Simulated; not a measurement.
Start of a relaxation of (Ta,W)N alloy cell TaWN2 (rock salt start), prepared with a machine-learned potential:

```
CELL_PARAMETERS angstrom
      0.00040     4.39685     4.39826
      4.39685     0.00040     4.39826
      4.39725     4.39725     0.00000
ATOMIC_POSITIONS crystal
  W  0.00000 0.00000 0.00000
  W  0.00000 0.00000 0.50000
  Ta 0.00000 0.50000 0.00000
  W  0.00000 0.50000 0.50000
  W  0.50000 0.00000 0.00000
  Ta 0.50000 0.00000 0.50000
  Ta 0.50000 0.50000 0.00000
  Ta 0.50000 0.50000 0.50000
  N  0.25559 0.25559 0.24441
  N  0.25559 0.25559 0.74441
  N  0.25867 0.74133 0.25000
  N  0.26049 0.73951 0.75000
  N  0.73951 0.26049 0.25000
  N  0.74133 0.25867 0.75000
  N  0.74441 0.74441 0.25559
  N  0.74441 0.74441 0.75559
```

Calculation: PBE (plane waves to 420 eV, PAW). Spin–orbit coupling is left out; the runs are not spin-polarised. Its k-point mesh 5×5×5, Fermi–Dirac width 0.05 eV.

Held fixed: nothing of the cell; free forces relaxed under 0.03 eV/Å.

Q: What does it relax into, and how much energy is released?

A: The energy falls by 0.717 eV, and the end has space group Imma, which the start had and the run cannot lower.

```
CELL_PARAMETERS angstrom
      0.43194     4.43734     4.32275
      4.43734     0.43194     4.32275
      4.86927     4.86927     0.00000
ATOMIC_POSITIONS crystal
  W  0.00000 0.00000 0.00000
  W  0.00000 0.00000 0.50000
  Ta 0.00000 0.50000 0.00000
  W  0.00000 0.50000 0.50000
  W  0.50000 0.00000 0.00000
  Ta 0.50000 0.00000 0.50000
  Ta 0.50000 0.50000 0.00000
  Ta 0.50000 0.50000 0.50000
  N  0.25010 0.25010 0.24990
  N  0.25010 0.25010 0.74990
  N  0.24327 0.75673 0.25000
  N  0.24575 0.75425 0.75000
  N  0.75425 0.24575 0.25000
  N  0.75673 0.24327 0.75000
  N  0.74990 0.74990 0.25010
  N  0.74990 0.74990 0.75010
```
